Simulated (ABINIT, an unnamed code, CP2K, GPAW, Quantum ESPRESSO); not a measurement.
# Code comparison for MgTi2 (P-62m, 6 atoms in the cell)

Self-consistent single point.

```
CELL_PARAMETERS angstrom
      5.14389     0.00000     0.00000
     -2.57194     4.45474     0.00000
      0.00000     0.00000     4.89179
ATOMIC_POSITIONS crystal
  Mg 0.66667 0.33333 0.00000
  Mg 0.33333 0.66667 0.00000
  Ti 0.00000 0.31613 0.50000
  Ti 0.31613 0.00000 0.50000
  Ti 0.68387 0.68387 0.50000
  Ti 0.00000 0.00000 0.00000
```

All programs got the same cell, k-point mesh and kind of occupations (in the unnamed code's words: kpoints.mp_grid.grid = 6 6 6; scf.occupations.method = gaussian; scf.occupations.width = 0.05 eV); potentials, basis and cutoffs are each program's usual ones.

```
code                                                                                             model  pressure (GPa)  largest force (eV/Å)  k-points        cutoff
----------------  ------------------------------------------------------------------------------------  --------------  --------------------  --------  ------------
GPAW                                     LDA (Perdew-Wang 92), GPAW PAW datasets LDA (gpaw-data 1.0.1)           -5.96                 0.170        28        800 eV
CP2K              LDA (Pade form), GPW, DZVP-MOLOPT-SR-GTH basis, GTH-PADE potentials (GTH_POTENTIALS)           -4.95                 0.220       112  grid 1000 Ry
ABINIT                                                              LDA (PW92), PAW (JTH v2.0 LDA PAW)           -5.81                 0.181        28         30 Ha
unnamed                                                            LDA (PW92), PAW files made with PBE           -5.97                 0.183        28        420 eV
Quantum ESPRESSO                                   LDA (PZ), GBRV 1.5 ultrasoft (LDA) pseudopotentials           -5.95                 0.180        28         50 Ry
```

The spread over the programs that give each value: pressure within 1.02 GPa; largest force within 0.050 eV/Å.

The starting cell comes from a database of computed structures (which also holds hypothetical and non-ambient phases and stackings), without a prior relaxation at this level. On the unnamed code's run: Spin polarisation is off. In the base run, with a pressure of about -6 GPa the cell is away from its equilibrium volume at this level.

Why do the programs differ, and what cannot be compared?

Differences of this kind can come from the potentials, where these differ, and from what each basis and cutoff leave unconverged. The zero of total energies and Fermi levels follows the potentials and each program's conventions, so they are not compared here. CP2K uses small atom-centred bases, whose incompleteness enters pressures, forces and empty levels differently from a plane-wave cutoff. The unnamed code's pressure is given at a fixed set of plane waves, as the other plane-wave codes print theirs. The same LDA comes in different parametrisations, which differ slightly. The programs reduce the same mesh by symmetry to different extents, which changes the work and not the result. In the pressure, CP2K (by 1.01) lies more than 1 GPa from the median of the plane-wave programs.

Left out of this page: Elk and FLEUR (not drawn, or without a comparable value); SIESTA (failed or unconverged).

The unnamed code is a quantum-chemistry and plane-wave program.

Keys are those of the unnamed code.
